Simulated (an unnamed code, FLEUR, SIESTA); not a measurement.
## One structure in several programs: Hf2Hg (I4/mmm, 3 atoms in the cell)

Self-consistent single point.

```xyz
3
Lattice="-1.6511 1.6511 5.7528 1.6511 -1.6511 5.7528 1.6511 1.6511 -5.7528" Properties=species:S:1:pos:R:3 pbc="T T T"
Hf     0.0000     0.0000     7.6597
Hf     0.0000     0.0000     3.8460
Hg     0.0000     0.0000     0.0000
```

Shared settings, as the unnamed code writes them: kpoints.mp_grid.grid = 8 8 8; scf.occupations.method = gaussian; scf.occupations.width = 0.05 eV. Potentials and cutoffs stand in the table.

```csv
code,model,pressure (GPa),largest force (eV/Å),cutoff
SIESTA,"LDA PW92, numerical atomic orbitals DZP, PseudoDojo LDA standard norm-conserving potentials (rewritten from UPF to PSML)",-7.63,0.160,grid 400 Ry
unnamed code,"LDA (PW92), PAW files made with PBE",-3.49,0.051,default
FLEUR,"LDA (Perdew-Zunger), all-electron FLAPW (FLEUR), scalar-relativistic valence",–,0.054,Kmax 3.8 1/bohr
```

A dash marks a value that a program does not give, or that is left out as unsure.

On the unnamed code's run: spin-orbit coupling is off.

The spread over the programs that give each value: pressure within 4.14 GPa; largest force within 0.109 eV/Å.

SIESTA uses small atom-centred bases, whose incompleteness enters pressures, forces and empty levels differently from a plane-wave cutoff. FLEUR treats all electrons, but the usual bases taken here (sphere radii, linearisation, local orbitals, empty states) were not tested for convergence, so the values are no reference for the others. The unnamed code's pressure is given at a fixed set of plane waves, as the other plane-wave codes print theirs; with its correction for the finite basis it is -3.45 GPa.

On the base mesh (10 10 10) the same programs gave: the unnamed code pressure -3.38 GPa; SIESTA pressure -7.53 GPa. The unnamed code's largest force falls from 0.051 eV/Å on the 8 8 8 mesh to 0.009 eV/Å on the 10 10 10 mesh, so the forces in the table are not converged with the k-mesh.

The starting cell comes from a database of computed structures (which also holds hypothetical and non-ambient phases and stackings), without a prior relaxation at this level. Its lattice was rescaled by a random factor within 2.5 % of one.

Left out of this page: Elk (not drawn, or without a comparable value).

Keys are those of the unnamed code.
